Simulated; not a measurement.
Consider a (11-20) superlattice of 4 layers of ZnO and 4 of CdO (both in the wurtzite type), in-plane lattice that of CdO; the cell holds Zn8O16Cd8 (CdO held in this type, which need not be the stable form).

Level of theory: PBE (plane waves to 420 eV, PAW). No spin–orbit coupling; PBE gaps are too small against experiment. Its k-point mesh 5×5×3, Fermi–Dirac width 0.01 eV.

Problem. Predict its period and gap.

Solution. 
- period: 13.31 Å
- in-plane lattice vector: 6.357 Å
- strain of bulk ZnO held on this lattice, in plane and along the normal: +11.91 and +9.50 %, then -7.50 %
- PBE gap of the superlattice over the mesh and listed points off it: under 0.05 eV
